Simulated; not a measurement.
## The (0001) surface of hcp Hf, top plane shifted to the other hollow (bottom of the slab: a bare face, its two planes held)

All values below come from PBE (plane waves to 420 eV, PAW).

Model: 6-atom slab, 13.2 Å thick at the start, 13x13x1 mesh, Fermi-Dirac 0.1 eV, dipole correction, 2 atoms held, the rest relaxed; symmetry of the start imposed; no spin, no spin-orbit, no U. It is one candidate, not shown to be the stable structure of the face.

The work function of the top face is 4.33 eV and the energy released by relaxation is 0.54 eV. The latter depends on the chosen start, which had the top plane too far out (it moved inward by 0.60 Å), and is no property of the surface. The cost is roughly 3 core-minutes.
